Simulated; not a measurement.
Start of a relaxation of diamane on graphene (layers strained to one cell):

```yaml
crystal:
  lattice:
    - [2.46582, 0.00000, 0.00000]
    - [-1.23291, 2.13546, 0.00000]
    - [0.00000, 0.00000, 25.25000]
  atoms:
    - { symbol: C, position: [0.33333, 0.66667, 0.35644] }
    - { symbol: C, position: [0.66667, 0.33333, 0.35644] }
    - { symbol: C, position: [0.00000, 0.00000, 0.49901] }
    - { symbol: C, position: [0.33333, 0.66667, 0.51900] }
    - { symbol: C, position: [0.33333, 0.66667, 0.57999] }
    - { symbol: C, position: [0.66667, 0.33333, 0.59998] }
    - { symbol: H, position: [0.00000, 0.00000, 0.45545] }
    - { symbol: H, position: [0.66667, 0.33333, 0.64355] }
```

Computed with PBE+D3(BJ) (plane waves to 420 eV, PAW). No spin–orbit coupling. Its k-point mesh 21×21×1, Fermi–Dirac width 0.05 eV. A dipole correction is on.

Held fixed: the whole cell; free forces relaxed under 0.012 eV/Å.

### Question
What does it relax into, and how much energy is released?

### Answer
The energy falls by 0.010 eV, and the end has space group P3m1, which the start had and the run cannot lower; the largest move of an atom within the cell is 0.125 Å (C1).

```yaml
crystal:
  lattice:
    - [2.46582, 0.00000, 0.00000]
    - [-1.23291, 2.13546, 0.00000]
    - [0.00000, 0.00000, 25.25000]
  atoms:
    - { symbol: C, position: [0.33333, 0.66667, 0.35150] }
    - { symbol: C, position: [0.66667, 0.33333, 0.35151] }
    - { symbol: C, position: [0.00000, 0.00000, 0.50082] }
    - { symbol: C, position: [0.33333, 0.66667, 0.52036] }
    - { symbol: C, position: [0.33333, 0.66667, 0.58189] }
    - { symbol: C, position: [0.66667, 0.33333, 0.60142] }
    - { symbol: H, position: [0.00000, 0.00000, 0.45702] }
    - { symbol: H, position: [0.66667, 0.33333, 0.64532] }
```
